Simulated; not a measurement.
The parent structure is ZnS in the zinc blende structure (space group F-43m, No. 216).

```yaml
crystal:
  lattice:
    - [0.00000, 2.72172, 2.72172]
    - [2.72172, 0.00000, 2.72172]
    - [2.72172, 2.72172, 0.00000]
  atoms:
    - { symbol: Zn, position: [0.00000, 0.00000, 0.00000] }
    - { symbol: S, position: [0.25000, 0.25000, 0.25000] }
```

Cartesian axes are those of the cell as printed.

The values are results of PBE, PAW, 420 eV (spin-orbit coupling left out), not measurements.

It is then changed as follows: the cell is stretched by 1.50 % along z with no lateral relaxation, atoms relaxed at fixed cell.

Q: Predict the stress tensor and what it implies for the stiffness.

A: Stress of the strained cell less that of the base (GPa, compression positive):
```
  -0.80    0.00    0.00
   0.00   -0.80    0.00
   0.00    0.00   -1.43
```

Then −Δσ_ii/ε with ε = 0.0150 gives secant stiffness values (nonlinear terms included at this strain): C33 ≈ 95 GPa, C13 ≈ 53 GPa and C23 ≈ 53 GPa.

No phonon test of stability was made.
